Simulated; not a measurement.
Take CrCl3 (space group R-3, No. 148; ferromagnetic; a cell from a computed database, its experimental status unchecked; layered, stacked along the Cartesian z axis) as the base.

```yaml
crystal:
  lattice:
    - [2.97996, 1.72048, 5.74594]
    - [-2.97996, 1.72048, 5.74594]
    - [0.00000, -3.44096, 5.74594]
  atoms:
    - { symbol: Cr, position: [0.66652, 0.66652, 0.66652] }
    - { symbol: Cr, position: [0.33348, 0.33348, 0.33348] }
    - { symbol: Cl, position: [0.56916, 0.92329, 0.27559] }
    - { symbol: Cl, position: [0.43084, 0.07671, 0.72441] }
    - { symbol: Cl, position: [0.92329, 0.27559, 0.56916] }
    - { symbol: Cl, position: [0.07671, 0.72441, 0.43084] }
    - { symbol: Cl, position: [0.27559, 0.56916, 0.92329] }
    - { symbol: Cl, position: [0.72441, 0.43084, 0.07671] }
```

Cartesian axes are those of the cell as printed.

The values are results of r2SCAN+rVV10 (PAW, without spin-orbit coupling), not measurements.

For the base:

```
Quantity                              Result
-----------------------------  -------------
Band gap                             2.43 eV
Pressure                             0.0 GPa
Magnetic state                 ferromagnetic
Width of the top valence band        1.16 eV
```

The change: the cell is stretched by 1.92 % along z with no lateral relaxation, atoms relaxed at fixed cell.

**Question.** What does the calculation give for the band gap, pressure, energy relative to the base, magnetic state and width of the top valence band after the change?

**Answer.** The band gap rises by 0.01 eV, from 2.43 eV to 2.44 eV; the pressure (mean of the normal stresses, compression positive) goes from zero to -0.2 GPa; the energy goes up by 0.6 meV/atom; the magnetic state is still ferromagnetic; the width of the top valence band shrinks by 0.02 eV (1.16 eV → 1.14 eV).

The changed cell carries an imposed strain; the base is relaxed. No phonon test of stability was made. No Hubbard U is applied and the magnetic state is the run's own (CrCl3 ferromagnetic); other magnetic orders, such as antiparallel Cr moments within a layer (which fit in this cell) or antiparallel layers (which need a larger one), were not tried and can change the gap.
